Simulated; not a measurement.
Start of a relaxation of (Al,Ga)(P,As) alloy cell Al3Ga5As2P6 (zinc blende start), prepared with a machine-learned potential:

```yaml
crystal:
  lattice:
    - [-5.56354, 5.56408, 5.56378]
    - [5.56405, -5.56350, 5.56370]
    - [5.56351, 5.56346, -5.56320]
  atoms:
    - { symbol: Ga, position: [0.99918, 0.24992, 0.75026] }
    - { symbol: Ga, position: [0.99017, 0.48967, 0.50083] }
    - { symbol: Al, position: [0.99934, 0.76014, 0.25993] }
    - { symbol: Ga, position: [0.24946, 0.01016, 0.74967] }
    - { symbol: Al, position: [0.99058, 0.00051, 0.99017] }
    - { symbol: Al, position: [0.24974, 0.25092, 0.50968] }
    - { symbol: Ga, position: [0.26071, 0.50924, 0.25036] }
    - { symbol: Ga, position: [0.50972, 0.74865, 0.74937] }
    - { symbol: Al, position: [0.26031, 0.75058, 0.01024] }
    - { symbol: Al, position: [0.50123, 0.00072, 0.50086] }
    - { symbol: Al, position: [0.50889, 0.24913, 0.24874] }
    - { symbol: Ga, position: [0.74042, 0.49014, 0.74122] }
    - { symbol: Ga, position: [0.50196, 0.50113, 0.00110] }
    - { symbol: Ga, position: [0.75075, 0.75052, 0.49943] }
    - { symbol: Ga, position: [0.74906, 0.99917, 0.25019] }
    - { symbol: Ga, position: [0.73904, 0.23961, 0.98842] }
    - { symbol: P, position: [0.25139, 0.49682, 0.99751] }
    - { symbol: As, position: [0.25208, 0.75184, 0.75096] }
    - { symbol: P, position: [0.25333, 0.00272, 0.50258] }
    - { symbol: P, position: [0.49942, 0.25128, 0.99800] }
    - { symbol: As, position: [0.25202, 0.25011, 0.25154] }
    - { symbol: P, position: [0.50095, 0.49975, 0.75201] }
    - { symbol: P, position: [0.50467, 0.75307, 0.50151] }
    - { symbol: P, position: [0.74710, 0.99952, 0.00081] }
    - { symbol: P, position: [0.50437, 0.00163, 0.25393] }
    - { symbol: P, position: [0.74896, 0.24772, 0.74725] }
    - { symbol: P, position: [0.74801, 0.50090, 0.50036] }
    - { symbol: As, position: [0.99858, 0.74854, 0.99842] }
    - { symbol: P, position: [0.74643, 0.75101, 0.25057] }
    - { symbol: P, position: [0.99821, 0.00083, 0.74578] }
    - { symbol: P, position: [0.99629, 0.24557, 0.50002] }
    - { symbol: As, position: [0.99762, 0.49848, 0.24825] }
```

The numbers are results of PBE (plane waves to 420 eV, PAW), not measurements. Spin–orbit coupling is left out. Its k-point mesh 3×3×3, Fermi–Dirac width 0.01 eV.

Held fixed: nothing of the cell; free forces relaxed under 0.03 eV/Å.

Q: What does it relax into, and how much energy is released?

A: The energy falls by 0.083 eV, and the end has space group P1.

```yaml
crystal:
  lattice:
    - [-5.56210, 5.56325, 5.56319]
    - [5.56148, -5.56277, 5.56210]
    - [5.56193, 5.56260, -5.56271]
  atoms:
    - { symbol: Ga, position: [0.99876, 0.25005, 0.75014] }
    - { symbol: Ga, position: [0.99411, 0.49321, 0.50092] }
    - { symbol: Al, position: [0.99934, 0.75768, 0.25723] }
    - { symbol: Ga, position: [0.24952, 0.00642, 0.75112] }
    - { symbol: Al, position: [0.99421, 0.00096, 0.99334] }
    - { symbol: Al, position: [0.24950, 0.25111, 0.50620] }
    - { symbol: Ga, position: [0.25746, 0.50680, 0.25104] }
    - { symbol: Ga, position: [0.50547, 0.74836, 0.74847] }
    - { symbol: Al, position: [0.25742, 0.75110, 0.00753] }
    - { symbol: Al, position: [0.50051, 0.00024, 0.50035] }
    - { symbol: Al, position: [0.50541, 0.24843, 0.24842] }
    - { symbol: Ga, position: [0.74254, 0.49171, 0.74322] }
    - { symbol: Ga, position: [0.50221, 0.50103, 0.00100] }
    - { symbol: Ga, position: [0.75034, 0.75020, 0.49923] }
    - { symbol: Ga, position: [0.75034, 0.99937, 0.25022] }
    - { symbol: Ga, position: [0.74268, 0.24336, 0.99160] }
    - { symbol: P, position: [0.25199, 0.49930, 0.99893] }
    - { symbol: As, position: [0.25181, 0.75085, 0.75161] }
    - { symbol: P, position: [0.25219, 0.00318, 0.50270] }
    - { symbol: P, position: [0.50015, 0.25107, 0.99951] }
    - { symbol: As, position: [0.25176, 0.24985, 0.25093] }
    - { symbol: P, position: [0.49941, 0.49865, 0.75048] }
    - { symbol: P, position: [0.50405, 0.75337, 0.50121] }
    - { symbol: P, position: [0.74836, 0.99914, 0.99883] }
    - { symbol: P, position: [0.50357, 0.00118, 0.25316] }
    - { symbol: P, position: [0.74775, 0.24658, 0.74662] }
    - { symbol: P, position: [0.74748, 0.49854, 0.49837] }
    - { symbol: As, position: [0.99860, 0.74952, 0.99934] }
    - { symbol: P, position: [0.74860, 0.75083, 0.25080] }
    - { symbol: P, position: [0.99795, 0.00084, 0.74748] }
    - { symbol: P, position: [0.99852, 0.24733, 0.50102] }
    - { symbol: As, position: [0.99798, 0.49974, 0.24898] }
```
